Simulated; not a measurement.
Rock-salt LaN was calculated with PBEsol (PAW).

Input file:

Input:
```yaml
crystal:
  lattice:
    - [0.0, 2.6260326517, 2.6260326517]
    - [2.6260326517, 0.0, 2.6260326517]
    - [2.6260326517, 2.6260326517, 0.0]
  atoms:
    - { symbol: La, position: [0.0, 0.0, 0.0] }
    - { symbol: N, position: [0.5, 0.5, 0.5] }
basis:
  ecutwfc: 520
  ecutrho_ratio: 4
  xc_grid: 2
kpoints:
  mp_grid: { grid: [12, 12, 12] }
hamiltonian:
  xc: pbesol
  dispersion: none
  pseudopotentials: { kind: paw }
scf:
  occupations: { method: fermi_dirac, width: 0.01 }
  convergence: { dr2_threshold: 0.0000000002 }
output:
  forces: true
  stress: true
  eigenvalues: true
```

Output (set-up and result lines):

```
Crystal: 2 atoms, lattice volume = 36.218 Å³
Basis set: ecut = 520 eV, 941 PW (Γ), exchange–correlation on 60×60×60 points (8 copies of the dense FFT grid, shifted against one another)
Bands: 12, of which v1, the nominal top of the filled ones, is band 8 counted from 1 (7 counted from 0)
Symmetry: 48 space group operations
Space group: Fm-3m (ITA 225), of the structure as read, at distance tolerance 3.3e-5 Å
k-points: 72 of 1728
Functional: x = pbesol(κ = 0.804, μ = 0.12345679012345678), c = pbesol(β = 0.046)
SCF iter   1: F=—  HF=-6542.498956 eV  |F-HF|=—  |Δ(HF+E_count)|=         —  Δρ=1.33e-2  dr2=8.16e-2
SCF iter   2: F=—  HF=-6542.485394 eV  |F-HF|=—  |Δ(HF+E_count)|=   1.36e-2  Δρ=3.96e-3  dr2=5.03e-3
  ...
SCF iter   6: F=—  HF=-6542.484493 eV  |F-HF|=—  |Δ(HF+E_count)|=   1.79e-7  Δρ=2.29e-6  dr2=2.29e-9
SCF iter   7: F=-6542.484493 eV  HF=-6542.484493 eV  |F-HF|=1.82e-12  |Δ(HF+E_count)|=  2.78e-10  Δρ=1.98e-7  dr2=9.71e-12
SCF 1 converged in 7 iterations: F = -6542.484493 eV  dr2 = 9.71e-12
SCF converged after 7 iterations
Free energy (F): -6542.484493 eV
Internal energy: -6542.484396 eV  (E = F + TS)
E sigma→0 (E₀):  -6542.484445 eV
Fermi energy:    11.942703 eV
--- Forces (eV/Å), atoms counted from 1 ---
  atom   1  La    -0.00000000     0.00000000    -0.00000000
  atom   2  N      0.00000000     0.00000000     0.00000000
--- Stress (GPa, compression-positive) ---
       -0.036136       0.000000      -0.000000
        0.000000      -0.036136      -0.000000
       -0.000000      -0.000000      -0.036136
  P = ⅓ Tr σ = -0.0361 GPa (-0.361 kbar)
```

The PAW data were made under PBE.

It cost about 4 core-seconds (a rough figure) of CPU time.
